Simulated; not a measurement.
A stack in vacuum: MoTe2 (1×1) on HfS2 (1×1), started at antiparallel, shifted by (1/3,2/3) (HfS2 octahedral (1T); MoTe2 trigonal-prismatic (1H); facing atoms over hollows or bridges; layers strained to one cell).

Values marked by level come from PBE+D3(BJ) (plane waves to 420 eV, PAW); PBE (plane waves to 420 eV, PAW); r2SCAN (plane waves to 500 eV, PAW); PBE+D3(BJ) with spin-orbit coupling (plane waves to 420 eV, PAW); HSE06 (plane waves to 420 eV, PAW). Geometries and values that name no level are of the first. Values not marked SOC have no spin–orbit coupling; the runs are not spin-polarised. Its k-point mesh 9×9×1, Fermi–Dirac width 0.01 eV. HSE06 ran on meshes of its own (9×9×1); its edges and gaps are taken over the mesh and over extra points off it, mostly where PBE has its edges. A dipole correction is on.

Problem. Predict its spacing, binding, gap and band alignment.

Solution. The gap between facing atomic planes comes out as 3.03 Å and the step of the vacuum level across the stack (top less bottom) is -0.24 eV. The in-plane strain of MoTe2 against the same sheet relaxed alone is +3.3 %, the interaction energy of the frozen layers is -28.0 meV/Å² and the interaction energy without the D3 term at this geometry is +4.3 meV/Å². The interaction energy at r2SCAN, without a dispersion term, at this geometry is -1.0 meV/Å² and the r2SCAN gap over the mesh and listed points off it is 0.11 eV. The spacing and interaction energy when relaxed at plain PBE (a flat surface, so the spacing is loose) comes out as 4.1 Å and -0.9 meV/Å², the PBE gap over the mesh and listed points off it is 0.05 eV, indirect (lowest direct gap 0.53 eV) and the valence and conduction edges under the vacuum level of the lower face is 5.21 and 5.16 eV. The HSE06 gap at the same geometry comes out as 0.37 eV and the PBE+SOC gap at the same geometry comes out as closed or nearly so. The valence and conduction offsets, upper less lower, from the shift of the potential inside the sheets is +1.13 and +0.85 eV and the pair of offsets from the separate layers' vacuum levels is +1.36 and +1.09 eV. The alignment is type II (staggered).
